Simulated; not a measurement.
Effect of biaxial strain +1.00 %, plane normal [001], relaxed out of plane on ZrS2

The parent structure is ZrS$_{2}$ in the CdI2 type structure (space group P-3m1, No. 164; a = 3.578 Å, c = 5.540 Å; layered, stacked along the Cartesian z axis). Axes: x lies along a and z along c of the hexagonal cell.

Modification: biaxial strain +1.00 %, plane normal [001], relaxed out of plane (Cartesian); in-plane vectors clamped, the third vector and the atoms free.

Computed with PBEsol-D3(BJ) (PAW; 420 eV plane waves; no spin-orbit coupling). k-mesh 11×11×6 (Γ-centred); smearing 0.05 eV (Fermi–Dirac).

| quantity | base | changed | shift |
|---|---|---|---|
| volume per atom | 20.48 Å³ | 20.81 Å³ | +0.33 Å³ |
| space group | P-3m1 (No. 164) | P-3m1 (No. 164) | – |
| shortest interatomic distance | 2.534 Å | 2.540 Å | +0.0069 Å |
| pressure (mean of the normal stresses, compression positive) | 0.00 GPa | -1.08 GPa | -1.08 GPa |
| band gap | 0.29 eV | 0.37 eV | +0.08 eV |
| gap character | indirect, Γ → L | indirect, Γ → L | – |
| smallest direct gap | 1.22 eV | 1.16 eV | -0.06 eV |
| hole mass | 0.17 mₑ along c, 2.1 mₑ across (at Γ) | 0.19 mₑ out of plane, 2.0 mₑ in plane (at Γ) | – |
| valence-band top at Γ (three highest levels, from the VBM) | 0.00, -0.35, -0.35 eV | 0.00, -0.43, -0.43 eV | – |
| out-of-plane strain | – | -0.37 % | – |
| ratio −ε⊥/ε∥ | – | 0.37 | – |
| mean in-plane stress (compression positive) | – | -1.6 GPa | – |

Masses are band curvatures over ±0.01 Å⁻¹ around the edge. Stability against distortions was not tested. A zero or small gap of ZrS2 can be the functional's error rather than a property of the material.
